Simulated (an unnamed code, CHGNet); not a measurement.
For NaNbO3 (P4/mbm, No. 127, 10 atoms in the cell; start mp-4419; a measured phase of this formula has another space group), the machine-learned potential CHGNet-r²SCAN (trained on r²SCAN data) gives:

```
Property               Value
-------------------  -------
lattice parameter a  5.509 Å
lattice parameter c  3.996 Å
```

Problem. What does r²SCAN+rVV10 (PAW; the unnamed code) give for the same quantities?

Solution. 
- lattice constant a: 5.457 Å (decreases by 0.9 %)
- lattice parameter c: 3.956 Å (falls by 1.0 %)

Changes are worked out from the printed values.

Unless a cell is named, each level is at its own relaxed cell (CHGNet-r²SCAN 12.13, r²SCAN+rVV10 11.78 Å³/atom).

Caveats: both levels' cells have the start's P4/mbm symmetry, so each can be a saddle point above a distorted one. The unnamed code's density-functional and Hartree–Fock values are scalar-relativistic unless marked +SOC, with PAW data made under PBE.

A start named mp-… is a Materials Project structure, which need not be a measured phase.
